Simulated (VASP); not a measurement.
# Lattice constant a of bcc metals: PBEsol against PBE

VASP (plane waves, PAW); cells keep the symmetry of their structure type. Static lattice, each level at its own minimum.

Here x stands for PBE a and y for PBEsol less PBE.

| solid | PBE a (Å) | PBEsol less PBE (Å) | cut-off (eV) |
|---|---|---|---|
| Mo | 3.162 | -0.031 | 520 |
| Nb | 3.310 | -0.041 | 520 |
| Ta | 3.318 | -0.034 | 520 |
| Na | 4.199 | -0.026 | 520 |
| K | 5.287 | -0.068 | 520 |
| Rb | 5.667 | -0.099 | 520 |
| Cs | 6.162 | ? | 520 |

Q: Using a straight line, estimate the missing y at x = 6.162 from the other rows, showing the fit.

A: With u = x - 4.2, the rows have u = -1.0380, -0.8900, -0.8820, -0.0010, 1.0870, 1.4670. Means: u -0.042833, y -0.0498. About the means, the sum of products is -0.13327 and the sum of squares of u is 5.9701; the slope is their ratio. Least squares gives y = -0.0508 - 0.02232·u. Residuals (row less fit): -0.0034, -0.0101, -0.0029, 0.0248, 0.0071, -0.0155; standard error 0.0160 (degrees of freedom: 4). The slope is -0.0223 with a standard error of 0.0065. At the withheld row, u = 1.9620, so y = -0.0508 - 0.02232 × 1.9620 = -0.0946 Å. The calculation gives -0.146 Å, 0.0514 Å below the prediction (42.8 % of the range of y in the table). The row lies outside the fitted rows, so this is an extrapolation. From the scatter of the fitted rows alone, a prediction at this place has a standard error of 0.0217 Å, so the miss is 2.4 times that.

The rows are a random draw from the solids of this series computed here; series whose standard error about the line passes 12 to 30 % of the range of y, or with no trend, aren't shown in this form.
